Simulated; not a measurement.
A calculation on Hf (Im-3m, No. 229, 1 atom in the cell; start COD 1522789; high-temperature phase) returned lattice constant a 3.490 Å, cohesive energy 6.90 eV/atom.

Question: Which level of theory produced these numbers?
(A) r²SCAN
(B) PBEsol
(C) PBE
(D) LDA

Answer: B, PBEsol

The others give: PBE 3.545 Å, 6.23 eV/atom; r²SCAN 3.539 Å, 6.15 eV/atom; LDA 3.443 Å, 7.38 eV/atom.

Unless a cell is named, each level is at its own relaxed cell (LDA 20.42, PBE 22.28, PBEsol 21.26, r²SCAN 22.17 Å³/atom).

Caveats: the relaxation could not lower the start's symmetry, so the cell can be a saddle point above a distorted one (PBE, r²SCAN, LDA, PBEsol). The program's density-functional and Hartree–Fock values are scalar-relativistic unless marked +SOC, with PAW data made under PBE.
